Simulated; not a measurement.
Worked example: self-consistent single point of a (001) slab of Y (cut from a parent of space group no. 194; 4 atoms in the cell) in the unnamed code.

Computed with PBEsol, PAW files at level accurate made with PBE (plane waves; the unnamed code).

```
CELL_PARAMETERS angstrom
      3.62122     0.00000     0.00000
     -1.81061     3.13607     0.00000
      0.00000     0.00000    24.73850
ATOMIC_POSITIONS crystal
  Y  0.01107 0.99012 0.67668
  Y  0.99110 0.00577 0.44137
  Y  0.34138 0.66906 0.32489
  Y  0.65645 0.33505 0.55706
```

Reference input (self-consistent single point, DFT, PBEsol, plane waves, PAW files made with PBE): kpoints.mp_grid.grid = 11 11 1; hamiltonian.xc = pbesol; hamiltonian.pseudopotentials = {kind: paw} (an earlier, softer set of the program's PAW files); scf.occupations.method = cold; scf.occupations.width = 0.272 eV. This run's input differs from it in these lines:

Unnamed-code input:
```diff
@@ -14,3 +14,3 @@
   xc: pbesol
-  pseudopotentials: { paw: { folder: ./paw }, kind: paw }
+  pseudopotentials: { kind: paw, level: accurate }
 scf:
```

Output (repeated stretches shortened):

```
SCF iter   1: F=—  HF=-15182.922451 eV  |F-HF|=—  |Δ(HF+E_count)|=         —  Δρ=2.00e-2  dr2=3.10e1  ethr=3.10e-3  ⟨swp⟩=5.1  Hψ=7911  notcnv=0
all-band conjugate gradients solve this SCF's bands
preconditioner: auto → LDOS
SCF iter   2: F=—  HF=-15181.408928 eV  |F-HF|=—  |Δ(HF+E_count)|=    1.51e0  S|Δr|=    0.00e0  Δρ=1.52e-2  dr2=2.02e1  ethr=3.10e-3  ⟨swp⟩=8.9  Hψ=13665  notcnv=0
automatic band count: the SCF goes on with 32 bands, as 27 were too few: the levels above may hold too much charge
   [... lines left out ...]
SCF iter   8: F=—  HF=-15180.845312 eV  |F-HF|=—  |Δ(HF+E_count)|=   8.86e-5  S|Δr|=    0.00e0  Δρ=1.34e-5  dr2=7.86e-6  ethr=1.02e-7  ⟨swp⟩=2.4  Hψ=2405  notcnv=0  defer=67
SCF iter   9: F=—  HF=-15180.845312 eV  |F-HF|=—  |Δ(HF+E_count)|=   7.44e-8  S|Δr|=    0.00e0  Δρ=3.61e-6  dr2=2.60e-7  ethr=1.79e-8  ⟨swp⟩=1.6  Hψ=1987  notcnv=0  defer=65
SCF iter  10: F=-15180.845312 eV  HF=-15180.845312 eV  |F-HF|=2.64e-8  |Δ(HF+E_count)|=   5.76e-8  S|Δr|=    0.00e0  Δρ=1.40e-6  dr2=4.47e-8  ethr=2.27e-10  ⟨swp⟩=16.9  Hψ=10461  notcnv=0
SCF 1 converged in 10 iterations: F = -15180.845312 eV  dr2 = 4.47e-8
Stability not checked (fill_not_monotonic)
Free energy (F): -15180.845312 eV
Internal energy: -15180.810444 eV  (E = F + TS)
E sigma→0 (E₀):  -15180.833689 eV
Entropy (-TS):   -0.034868 eV (-8.717 meV/atom)
Fermi energy:    2.751389 eV
--- Forces (eV/Å), atoms counted from 1 ---
  atom   1  Y     -0.05540636     0.01954362    -0.42339276
  atom   2  Y      0.03594674    -0.01045570    -0.23641359
  atom   3  Y     -0.03774732     0.00508854     0.29780412
  atom   4  Y      0.05720589    -0.01417623     0.36197494
--- Stress (GPa, compression-positive) ---
       -1.702775       0.062705      -0.028534
        0.062705      -1.669816       0.033378
       -0.028534       0.033378      -1.304117
  P = ⅓ Tr σ = -1.5589 GPa (-15.589 kbar)
  The stress holds the Pulay correction. Without it, at fixed plane waves, as pw.x and ABINIT print it: P = -1.5606 GPa
```

The run converged in 10 iterations. Against the reference run the largest force stays at 0.427 eV/Å. The full log also holds: “WARN basis.ecutwfc = 480 eV, the default”.

The starting cell was generated: these elements placed on a structure prototype, without a prior relaxation; it need not be a known phase or ordering of this composition. The slab is cut from that crystal, and its faces are unrelaxed. Its atoms were displaced at random.

Cost on one core of a shared machine: roughly 90 s.
